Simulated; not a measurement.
**Cs2AgBiBr6, response to strain**

Consider Cs2AgBiBr6 (space group Fm-3m, No. 225; a = 11.479 Å). Axes: x, y, z lie along the cube axes.

Strains are applied to the cell and any free atomic positions relax; under biaxial strain the out-of-plane vector relaxes too.

The values are results of PBE/PAW, scalar-relativistic without spin-orbit coupling, not measurements.

Notes on the quantities. energy relative to the base: free energy F.

```csv
"biaxial strain, plane normal [001], relaxed out of plane (%)",energy relative to the base (meV/atom)
-3,8.4
-2.25,4.5
-1.5,?
-0.75,0.4
0,0.0
```

Q: Fit ΔE = Aε² + Bε³ (ε in %) to the rows shown and predict the withheld row.

A: Least squares on the printed values gives A = 0.742 and B = -0.064 meV/atom (largest residual 0.0 meV/atom); this predicts 1.9 meV/atom, and the run gives 1.9 meV/atom, in agreement.

Stability against distortions was not tested.
